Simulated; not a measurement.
Start from C in the diamond structure (space group Fd-3m, No. 227; a = 3.5716 Å). Axes: x, y, z lie along the cube axes.

Calculations: PBE, no spin-orbit coupling.

Base values:

- Valence-band top at Γ: 0.00, 0.00, 0.00 eV

The change: biaxial strain +0.83 %, plane normal [111], relaxed out of plane (Cartesian); in-plane vectors clamped, the third vector and the atoms free.

Problem. Estimate the effect on the energy relative to the base.

Solution. The energy goes up by 3.0 meV/atom.

Problem. Predict the new ratio −ε⊥/ε∥.

Solution. The ratio −ε⊥/ε∥ is 0.10.

Problem. How does this affect the in-plane stress?

Solution. The mean in-plane stress (compression positive) comes out as -9.8 GPa.

Problem. What happens to the valence-band top at Γ?

Solution. The valence-band top at Γ (three highest levels, from the VBM) changes from 0.00, 0.00, 0.00 eV to 0.00, -0.02, -0.02 eV.

The levels and masses belong to the bands next to the band gap. No phonon test of stability was made.
